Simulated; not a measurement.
Starting structure for Si on the 1x1 (110) surface of bcc W, one in a 2x2 cell, started at the site 'hollow W-W-W'.

```yaml
crystal:
  lattice:
    - [5.51535, 0.00000, 0.00000]
    - [-1.83845, 5.19992, 0.00000]
    - [0.00000, 0.00000, 26.00000]
  atoms:
    - { symbol: W, position: [0.25000, 0.25000, 0.37289] }
    - { symbol: W, position: [0.25000, 0.75000, 0.37289] }
    - { symbol: W, position: [0.75000, 0.25000, 0.37289] }
    - { symbol: W, position: [0.75000, 0.75000, 0.37289] }
    - { symbol: W, position: [0.00000, 0.00000, 0.45653] }
    - { symbol: W, position: [0.00000, 0.50000, 0.45653] }
    - { symbol: W, position: [0.50000, 0.00000, 0.45653] }
    - { symbol: W, position: [0.50000, 0.50000, 0.45653] }
    - { symbol: W, position: [0.25000, 0.25000, 0.54347] }
    - { symbol: W, position: [0.25000, 0.75000, 0.54347] }
    - { symbol: W, position: [0.75000, 0.25000, 0.54347] }
    - { symbol: W, position: [0.75000, 0.75000, 0.54347] }
    - { symbol: W, position: [0.00000, 0.00000, 0.62711] }
    - { symbol: W, position: [0.00000, 0.50000, 0.62711] }
    - { symbol: W, position: [0.50000, 0.00000, 0.62711] }
    - { symbol: W, position: [0.50000, 0.50000, 0.62711] }
    - { symbol: Si, position: [0.18750, 0.31250, 0.71327] }
```

The numbers are results of PBE (plane waves to 420 eV, PAW), not measurements.

Slab: 17 atoms, 6.6 Å thick at the start under the adsorbate (thin: gaps and levels are the slab's own); k 6x6x1, smearing 0.1 eV, dipole-corrected; 8 atoms held, the rest relaxed; held to the start's symmetry, so lower structures may exist; no spin, no spin-orbit, no U, no dispersion correction. Held atoms (counted from 1): 1, 2, 3, 4, 5, 6, 7, 8.

Task: Which atoms move most when this structure relaxes, how far, and what energy is gained?

Result: the energy falls by 0.89 eV. At the end it is bonded to 4 W. In PBE it is, or lies within 0.03 eV of, the lowest of the starts that converged. Moves over a fifth of the largest (Å, atoms counted from 1):

```
atom    Δx     Δy     Δz
----  ----  -----  -----
Si17  0.46  -0.32  -0.44
```

Path of the relaxation:

```csv
step,E − E_final (eV),largest force component (eV/Å)
1,0.889,2.501
2,0.374,1.460
3,0.157,0.489
4,0.048,0.280
5,0.001,0.091
6,0.000,0.034
7,0.000,0.013
```
